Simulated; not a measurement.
The parent structure is GaSe in the beta-GaS type structure (space group P6_3/mmc, No. 194; a = 3.705 Å, c = 15.508 Å; layered, stacked along the Cartesian z axis).

Now apply this change: an isotropic linear strain of −1.71 %; the atoms relax in the strained cell.

Levels (PAW, earlier PAW set): PBEsol-D3(BJ) (420 eV, no spin-orbit coupling); r2SCAN (500 eV, no SOC).

The geometry is relaxed with PBEsol-D3(BJ).

* **PBEsol-D3(BJ) gap character**: indirect, Γ → M
* **PBEsol-D3(BJ) width of the top valence band**: 2.54 eV
* **PBEsol-D3(BJ) lowest conduction level above the VBM at special points**: M 0.76 eV; K 0.77 eV; L 1.15 eV; H 1.15 eV

Task: What does r2SCAN give at this geometry for the gap character, width of the top valence band and lowest conduction level above the VBM at special points?

Result: The gap character changes from indirect, Γ → M to indirect, Γ → K; the width of the top valence band grows by 0.05 eV to 2.59 eV; the lowest conduction level above the VBM at special points changes from M 0.76 eV; K 0.77 eV; L 1.15 eV; H 1.15 eV to M 1.19 eV; K 1.09 eV; L 1.55 eV; H 1.47 eV.

Single points use the geometry relaxed with PBEsol-D3(BJ). No phonon test of stability was made.
